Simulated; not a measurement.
Start from TaN in the rock salt structure (space group Fm-3m, No. 225; a = 4.4165 Å; relaxed with 0.1 eV smearing). Axes: x, y, z lie along the cube axes.

Computed with PBE/PAW, spin-orbit coupling left out, earlier PAW set.

Strains are applied to the cell and any free atomic positions relax.

One change was made to it. Results:

| quantity | base | after |
|---|---|---|
| energy relative to the base (free energy F) | 0 meV/atom | +0.7 meV/atom |
| pressure (mean of the normal stresses, compression positive) | 0.0 GPa | 1.8 GPa |

Name the change that was made.
A. tensor shear ε_xz = −1.56 %
B. uniaxial strain ε_zz = −0.54 %
C. uniaxial strain ε_zz = −1.31 %
D. strain tensor (xx, yy, zz, yz, xz, xy) = (+0.34, +0.94, −0.56, −0.79, −0.34, −0.82) %
E. strain tensor (xx, yy, zz, yz, xz, xy) = (+0.64, +1.80, −0.83, +0.31, −0.43, +1.24) %

B, uniaxial strain ε_zz = −0.54 %. For comparison, the energy relative to the base in the other runs: strain tensor (xx, yy, zz, yz, xz, xy) = (+0.34, +0.94, −0.56, −0.79, −0.34, −0.82) % gives +3.9 meV/atom; strain tensor (xx, yy, zz, yz, xz, xy) = (+0.64, +1.80, −0.83, +0.31, −0.43, +1.24) % gives +10 meV/atom; uniaxial strain ε_zz = −1.31 % gives +4.4 meV/atom; tensor shear ε_xz = −1.56 % gives +2.1 meV/atom.

No phonon test of stability was made. The final runs are not spin-polarised. This is not the structure that TaN has at room temperature and ambient pressure.
